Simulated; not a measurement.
# (Mo,W)N: Mo₃WN₄

A 16-atom cell of (Mo,W)N started in the WC type structure, site fractions Mo 0.750, W 0.250, short-range order 0.00 in the first shell of the mixed sites (0 is random, a negative value favours unlike neighbours), space group Imm2 at the end, an ordered arrangement that its symmetry holds.

The mixing enthalpy is taken against the end members in the WC type type (which need not be the stable form of MoN and WN), relaxed in the same cell and mesh.

Level of theory: PBE (plane waves to 420 eV, PAW). Spin–orbit coupling is left out; the runs are not spin-polarised. The alloy comes out metallic. Its k-point mesh 7×7×6, Fermi–Dirac width 0.05 eV.

| Property | Result |
|---|---|
| volume per atom | 10.23 Å³ |
| Mo–N bonds | 2.200 Å on average, from 2.177 to 2.223 (36) |
| N–W bonds | 2.164 Å on average, from 2.162 to 2.167 (12) |
| mixing enthalpy per site of the mixed sublattice | -23 meV |
| departure of the mean lattice parameter from Vegard's line | under 0.15 %, inside the noise of the relaxations |

```yaml
crystal:
  lattice:
    - [-2.87181, 4.97604, 0.00013]
    - [-2.87268, -4.97655, 0.00087]
    - [2.87125, -0.00018, 5.72397]
  atoms:
    - { symbol: W, position: [0.99934, 0.49871, 0.00002] }
    - { symbol: Mo, position: [0.25102, 0.75142, 0.50178] }
    - { symbol: W, position: [0.49934, 0.49871, 0.00002] }
    - { symbol: Mo, position: [0.75102, 0.75142, 0.50178] }
    - { symbol: Mo, position: [0.99998, 0.99985, 0.99996] }
    - { symbol: Mo, position: [0.24954, 0.24974, 0.49821] }
    - { symbol: Mo, position: [0.49998, 0.99985, 0.99996] }
    - { symbol: Mo, position: [0.74954, 0.24974, 0.49821] }
    - { symbol: N, position: [0.95890, 0.29390, 0.24812] }
    - { symbol: N, position: [0.21020, 0.54204, 0.75678] }
    - { symbol: N, position: [0.45890, 0.29390, 0.24812] }
    - { symbol: N, position: [0.71020, 0.54204, 0.75678] }
    - { symbol: N, position: [0.95349, 0.78519, 0.24337] }
    - { symbol: N, position: [0.21087, 0.04581, 0.75175] }
    - { symbol: N, position: [0.45349, 0.78519, 0.24337] }
    - { symbol: N, position: [0.71087, 0.04581, 0.75175] }
```
